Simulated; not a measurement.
For rock-salt LaN, PBE (plane waves, PAW) gives:

| Quantity | Value |
|---|---|
| lattice constant a | 5.311 Å |
| bulk modulus B0 | 121 GPa |
| band gap at the measured cell | 0.00 eV |

What does PBE0 (plane waves, PAW) give for the same quantities?


- lattice constant a: 5.289 Å (drops by 0.4 %)
- bulk modulus: 136 GPa (grows by 12 %)
- band gap at the measured cell: 1.46 eV (goes up by 1.46 eV)

Changes are worked out from the printed values.

Unless a cell is named, each level is at its own relaxed cell (PBE 18.73, PBE0 18.50 Å³/atom).

Levels without +SOC have no spin–orbit coupling; where heavier elements are present it shifts gaps, mostly down, and can invert bands. A gap of zero means that the bands touch or overlap. Density-functional gaps are differences of (generalised) Kohn–Sham levels.

The program's density-functional and Hartree–Fock values are scalar-relativistic unless marked +SOC, with PAW data made under PBE.
